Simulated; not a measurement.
# TiC, response to strain

The reference is TiC in the rock salt structure (space group Fm-3m, No. 225; a = 4.333 Å; relaxed with 0.1 eV smearing). Axes: x, y, z lie along the cube axes.

Strains are applied to the cell and any free atomic positions relax.

Computed with PBE (PAW, scalar-relativistic without spin-orbit coupling).

Notes on the quantities. energy relative to the base: free energy F; pressure: mean of the normal stresses, compression positive.

| case | energy relative to the base | pressure |
|---|---|---|
| base | 0 meV/atom | 0.0 GPa |
| tensor shear ε_xy = +2.00 % | +8.6 meV/atom | 0.1 GPa |
| tensor shear ε_xy = +1.71 % | +6.3 meV/atom | 0.1 GPa |
| tensor shear ε_xy = +1.43 % | +4.4 meV/atom | 0.1 GPa |
| tensor shear ε_xy = +0.86 % | +1.6 meV/atom | 0.0 GPa |
| tensor shear ε_xy = +1.14 % | [?] | 0.0 GPa |
| tensor shear ε_xy = +0.57 % | +0.7 meV/atom | 0.0 GPa |
| tensor shear ε_xy = +0.29 % | +0.2 meV/atom | 0.0 GPa |

**Question.** What belongs in the blanks?

**Answer.** 
- tensor shear ε_xy = +1.14 %, energy relative to the base: +2.8 meV/atom

Whether these cells are dynamically stable was not tested. All final runs are without spin polarisation.
